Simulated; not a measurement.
Start from GaS in the beta-GaS type structure (space group P6_3/mmc, No. 194; layered, stacked along the Cartesian z axis).

```yaml
crystal:
  lattice:
    - [3.57932, 0.00000, 0.00000]
    - [-1.78966, 3.09978, 0.00000]
    - [0.00000, 0.00000, 15.56521]
  atoms:
    - { symbol: Ga, position: [0.33333, 0.66667, 0.17171] }
    - { symbol: Ga, position: [0.66667, 0.33333, 0.67171] }
    - { symbol: Ga, position: [0.66667, 0.33333, 0.82829] }
    - { symbol: Ga, position: [0.33333, 0.66667, 0.32829] }
    - { symbol: S, position: [0.33333, 0.66667, 0.60286] }
    - { symbol: S, position: [0.66667, 0.33333, 0.10286] }
    - { symbol: S, position: [0.66667, 0.33333, 0.39714] }
    - { symbol: S, position: [0.33333, 0.66667, 0.89714] }
```

Computed with an electronic-structure code, r2SCAN+rVV10, PAW, cutoff 500 eV, no spin-orbit coupling.

Before the change:

- Valence-band top at Γ: 0.00, -1.39, -1.50 eV
- Gap character: indirect, Γ → M

Perturbation: a hydrostatic pressure of 22.5 GPa.

### Question
What does the calculation give for the electron mass after the change?

### Answer
The electron mass is 0.34 mₑ (at K).

### Question
What does the calculation give for the valence-band top at Γ after the change?

### Answer
The valence-band top at Γ (three highest levels, from the VBM) becomes 0.00, -1.52, -1.52 eV (base: 0.00, -1.39, -1.50 eV).

### Question
How does this affect the gap character?

### Answer
The gap character goes from indirect, Γ → M to indirect, Γ → K.

Load acts through the strain it causes; cell and atoms are relaxed under it. Effective masses come from finite differences of ±0.01 Å⁻¹. No phonon test of stability was made. Competing high-pressure phases were not computed.
